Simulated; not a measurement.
zinc blende GaP, (110) cell, strained to Si +3.0% (held in plane at the lattice of Si strained by +3 %): strain +2.35 and +2.27 % in plane, -1.03 % along the normal after relaxing.

```yaml
crystal:
  lattice:
    - [3.98511, 0.00000, 0.00000]
    - [0.00000, 5.63137, 0.00000]
    - [0.00000, 0.00000, 3.85336]
  atoms:
    - { symbol: Ga, position: [0.00000, 0.00186, 0.00000] }
    - { symbol: P, position: [0.50000, 0.24814, 0.00000] }
    - { symbol: Ga, position: [0.50000, 0.50186, 0.50000] }
    - { symbol: P, position: [0.00000, 0.74814, 0.50000] }
```

Methods: PBE (plane waves to 420 eV, PAW); r2SCAN (plane waves to 500 eV, PAW); PBE with spin-orbit coupling (plane waves to 420 eV, PAW); HSE06 (plane waves to 420 eV, PAW); HSE06 with spin-orbit coupling (plane waves to 420 eV, PAW). Geometries and values that name no level are of the first. Values not marked SOC have no spin–orbit coupling; PBE gaps are too small against experiment. Its k-point mesh 8×6×8, Fermi–Dirac width 0.01 eV. HSE06 ran on meshes of its own (5×4×5, 4×3×5); its edges and gaps are taken over the mesh and over extra points off it, mostly where PBE has its edges.

All levels ran on one geometry.

```json
[
 {"level": "PBE", "mesh": "8×6×8", "gap (eV)": "1.12", "valence edge over the mean potential (eV)": "3.20", "conduction edge (eV)": "4.31"},
 {"level": "r2SCAN", "mesh": "8×6×8", "gap (eV)": "1.51", "valence edge over the mean potential (eV)": "3.01", "conduction edge (eV)": "4.53"},
 {"level": "HSE06", "mesh": "5×4×5", "gap (eV)": "?", "valence edge over the mean potential (eV)": "?", "conduction edge (eV)": "?"},
 {"level": "PBE+SOC", "mesh": "8×6×8", "gap (eV)": "1.11", "valence edge over the mean potential (eV)": "3.20", "conduction edge (eV)": "4.31"},
 {"level": "HSE06+SOC", "mesh": "4×3×5", "gap (eV)": "?", "valence edge over the mean potential (eV)": "?", "conduction edge (eV)": "?"}
]
```

### Question
What belongs in the gaps?

### Answer

- HSE06, gap (eV): 2.02
- HSE06, valence edge over the mean potential (eV): 2.77
- HSE06, conduction edge (eV): 4.79
- HSE06+SOC, gap (eV): 2.01
- HSE06+SOC, valence edge over the mean potential (eV): 2.78
- HSE06+SOC, conduction edge (eV): 4.79
